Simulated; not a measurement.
A 95-atom cell of O vacancy (broken-bond start) in monoclinic ZrO2, charge +2, off equilibrium (a step of a relaxation). The numbers are results of PBE, PAW (plane waves to 420 eV), not measurements. 2×2×2 shifted k-points, no spin polarisation. The relaxation began from the geometry relaxed at the charge before, with small random moves. Other starts of this defect can end lower.

```
95
Lattice="10.379 0.000 -0.006 0.000 10.484 0.000 -1.801 0.000 10.606" Properties=species:S:1:pos:R:3 pbc="T T T"
Zr     1.249     0.205     1.098
Zr     0.709     2.286     3.644
Zr     3.505     2.837     1.527
Zr     3.151     5.106     4.098
O     -0.458     0.890     4.489
O      0.009     1.690     1.816
O      1.869     3.969     2.650
O      2.374     1.250     2.765
O      2.825     1.345     0.120
O      4.268     3.549     3.429
O      4.705     4.326     0.799
Zr     0.311     0.214     6.409
Zr    -0.125     2.380     9.067
Zr     2.662     2.748     6.973
Zr     2.154     5.018     9.499
O     -1.330     0.908     9.809
O     -0.900     1.702     7.149
O      0.554     3.894    10.473
O      1.018     3.940     7.688
O      1.461     1.273     8.077
O      1.853     1.524     5.408
O      3.374     3.540     8.775
O      3.686     4.314     6.033
Zr     1.232     5.471     1.101
Zr     0.784     7.650     3.747
Zr     3.503     8.094     1.520
Zr     3.064    10.234     4.167
O     -0.417     6.140     4.515
O      0.021     6.939     1.861
O      1.462     9.142     5.170
O      1.912     9.184     2.516
O      2.385     6.519     2.766
O      2.818     6.585     0.130
O      4.265     8.765     3.440
O      4.717     9.571     0.788
Zr     0.242     5.577     6.493
Zr    -0.120     7.646     9.097
Zr     2.592     8.087     6.842
Zr     2.147    10.245     9.494
O     -1.337     6.155     9.813
O     -0.913     6.984     7.191
O      0.562     9.138    10.471
O      1.005     9.203     7.814
O      1.468     6.500     8.088
O      1.889     6.510     5.426
O      3.356     8.763     8.741
O      3.795     9.587     6.094
Zr     6.428     0.222     1.102
Zr     5.991     2.380     3.757
Zr     8.673     2.846     1.515
Zr     8.227     5.016     4.170
O      4.744     0.915     4.504
O      5.203     1.712     1.847
O      6.648     3.889     5.169
O      7.109     3.961     2.524
O      7.564     1.274     2.774
O      8.020     1.338     0.125
O      9.485     3.535     3.420
O      9.905     4.322     0.786
Zr     5.538     0.209     6.409
Zr     5.096     2.384     9.088
Zr     7.775     2.839     6.834
Zr     7.324     5.012     9.487
O      3.859     0.908     9.796
O      4.340     1.694     7.173
O      5.747     3.896    10.471
O      6.186     3.959     7.808
O      6.663     1.269     8.076
O      7.110     1.335     5.420
O      8.558     3.544     8.728
O      9.060     4.296     6.047
Zr     6.428     5.468     1.110
Zr     5.994     7.646     3.745
Zr     8.678     8.090     1.526
Zr     8.205    10.236     4.172
O      4.786     6.172     4.504
O      5.206     6.941     1.865
O      6.636     9.125     5.170
O      7.098     9.206     2.512
O      7.569     6.508     2.777
O      8.010     6.583     0.128
O      9.445     8.762     3.443
O      9.906     9.571     0.786
Zr     5.503     5.455     6.405
Zr     5.074     7.631     9.068
Zr     7.745     8.104     6.836
Zr     7.327    10.251     9.488
O      3.850     6.149     9.814
O      4.292     6.937     7.148
O      5.742     9.135    10.471
O      6.181     9.205     7.821
O      6.648     6.511     8.068
O      7.104     6.567     5.434
O      8.546     8.766     8.736
O      8.997     9.567     6.087
```

Problem. Which atoms (counted from 1) feel the largest forces, and how much energy is released by the end of this relaxation?

Solution. 
```
atom     Fx     Fy     Fz  size (eV/Å)
----  -----  -----  -----  -----------
O23   -0.84  -0.16  -0.37         0.94
O21   -0.11   0.61  -0.09         0.63
Zr4    0.48   0.04   0.36         0.60
Zr1    0.27  -0.34  -0.33         0.55
Zr50  -0.36   0.40  -0.07         0.55
Zr84   0.24  -0.07   0.41         0.48
```
Relaxation lowers the energy by 0.28 eV.
